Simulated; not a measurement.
The parent structure is Pt in the fcc (Cu type) structure (space group Fm-3m, No. 225; a = 3.9703 Å). Axes: x, y, z lie along the cube axes.

Method: PBE (PAW, no SOC).

Free-standing slabs (1 atom(s) a layer) normal to [111] with 15 Å of vacuum; in-plane cell held at bulk.

One change was made to it. Results:

The excess energy per area of both faces (slab less bulk energy over the cell's area: twice a surface energy) amounts to 3.0 J/m² (uncertain by up to 0.09 J/m²); the shortest interatomic distance decreases by 0.020 Å, from 2.807 Å to 2.787 Å.

### Question
What was done to the base?
A. 4 layers
B. 3 layers
C. 7 layers

### Answer
A, 4 layers. For comparison, the shortest interatomic distance in the other runs: 7 layers gives 2.796 Å; 3 layers gives 2.807 Å.

Slab and bulk use different k-meshes, which limits the precision of the excess energy. No phonon test of stability was made. The final runs are not spin-polarised.
